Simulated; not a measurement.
The parent structure is KTaO₃ in the cubic perovskite structure (space group Pm-3m, No. 221; a = 3.984 Å).

The change: Be takes the place of Ta on all its sites, then cell and atoms are relaxed.

Levels (PAW, earlier PAW set): PBEsol (420 eV, no spin-orbit coupling); r2SCAN (500 eV, spin-orbit coupling left out).

The geometry is relaxed with PBEsol. It stays cubic (Pm-3m), where symmetry fixes the atoms' positions and only the cell length can change, so distortions that might lower the energy or alter the moments were not explored.

- PBEsol magnetic state: ferromagnetic
- PBEsol pressure: 0.0 GPa
- PBEsol largest site moment: 0.87 μB (on oxygen)

With r2SCAN at the same geometry, the magnetic state remains ferromagnetic; the pressure goes from zero to 1.9 GPa; the largest site moment is nearly the same (0.87 μB against 0.90 μB).

The magnetic state is the one reached from the starting moments; another order may lie lower in energy, and small cells can't hold many antiferromagnetic ones. Single points use the geometry relaxed with PBEsol. Their cutoffs differ, which shifts pressures a little. No phonon test of stability was made. As relaxed here, KBeO3 is a hypothetical phase, not in the database extracts checked.
